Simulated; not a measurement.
A 97-atom cell of Ti interstitial in polar orthorhombic ZrO2, charge 0, off equilibrium (a step of a relaxation). Level of theory: PBE, PAW (plane waves to 420 eV). 2×2×2 shifted k-points, no spin polarisation. The relaxation began from the geometry relaxed at the charge before, with small random moves. Other starts of this defect can end lower.

```
97
Lattice="10.648 0.000 0.000 0.000 10.196 0.000 0.000 0.000 10.256" Properties=species:S:1:pos:R:3 pbc="T T T"
Zr     0.173     1.373     1.359
Zr     2.430     1.240     3.939
Zr     2.870     3.732     1.206
Zr     5.161     3.744     3.902
O      0.682     0.304     3.130
O      1.225     2.717     0.057
O      1.495     2.758     2.617
O      1.933     0.320     0.561
O      3.499     4.923     2.976
O      3.909     2.333     0.015
O      4.125     2.437     2.569
O      4.651     4.743     0.576
Zr     0.142     1.340     6.477
Zr     2.485     1.321     9.027
Zr     2.877     3.759     6.671
Zr     5.239     3.739     9.038
O      0.733     0.283     8.287
O      1.064     2.649     5.191
O      1.454     2.667     7.789
O      1.906     0.293     5.735
O      3.479     4.797     8.415
O      3.628     2.572     5.090
O      4.186     2.376     7.752
O      4.633     4.798     5.771
Zr     0.181     6.419     1.347
Zr     2.497     6.642     3.852
Zr     2.849     8.855     1.292
Zr     5.171     8.857     3.884
O      0.812     5.384     3.185
O      1.224     7.794     0.042
O      1.415     7.891     2.578
O      1.932     5.437     0.566
O      3.410     9.875     3.072
O      3.883     7.450     0.052
O      4.122     7.514     2.605
O      4.612     9.871     0.554
Zr     0.177     6.441     6.433
Zr     2.494     6.473     9.014
Zr     2.837     8.828     6.486
Zr     5.191     8.810     9.036
O      0.770     5.375     8.213
O      1.215     7.853     5.178
O      1.460     7.821     7.745
O      1.956     5.370     5.628
O      3.425     9.868     8.252
O      3.899     7.517     5.199
O      4.141     7.456     7.763
O      4.524     9.967     5.635
Zr     5.468     1.364     1.346
Zr     7.786     1.353     3.916
Zr     8.137     3.729     1.319
Zr    10.287     3.718     3.954
O      6.036     0.349     3.146
O      6.560     2.705     0.089
O      6.760     2.757     2.660
O      7.268     0.317     0.598
O      8.686     4.812     3.071
O      9.223     2.365     0.072
O      9.365     2.310     2.620
O      9.919     4.762     0.583
Zr     5.514     1.303     6.518
Zr     7.875     1.327     9.063
Zr     8.103     3.761     6.517
Zr    10.500     3.741     9.039
O      6.088     0.300     8.272
O      6.430     2.692     5.236
O      6.822     2.685     7.806
O      7.237     0.283     5.726
O      8.738     4.762     8.303
O      9.047     2.366     5.256
O      9.470     2.371     7.781
O      9.867     4.788     5.735
Zr     5.487     6.433     1.351
Zr     7.813     6.466     3.886
Zr     8.159     8.836     1.338
Zr    10.438     8.834     3.891
O      6.040     5.457     3.156
O      6.543     7.812     0.068
O      6.770     7.839     2.619
O      7.252     5.412     0.562
O      8.672     9.844     3.170
O      9.206     7.462     0.074
O      9.438     7.442     2.627
O      9.935     9.882     0.594
Zr     5.507     6.452     6.457
Zr     7.845     6.448     9.039
Zr     8.164     8.824     6.462
Zr    10.492     8.816     9.035
O      6.124     5.398     8.238
O      6.538     7.836     5.185
O      6.804     7.819     7.765
O      7.256     5.412     5.672
O      8.731     9.844     8.277
O      9.197     7.448     5.200
O      9.471     7.440     7.748
O      9.901     9.866     5.694
Ti     2.239     3.999     4.128
```

**Question.** Which atoms (counted from 1) feel the largest forces, and how much energy is released by the end of this relaxation?

**Answer.** 
```csv
atom,Fx,Fy,Fz,size (eV/Å)
Ti97,-0.16,-0.78,0.04,0.80
O9,0.32,0.37,-0.29,0.56
O44,-0.02,0.46,0.11,0.47
Zr15,-0.19,-0.31,0.08,0.37
```
Relaxation lowers the energy by 0.26 eV.
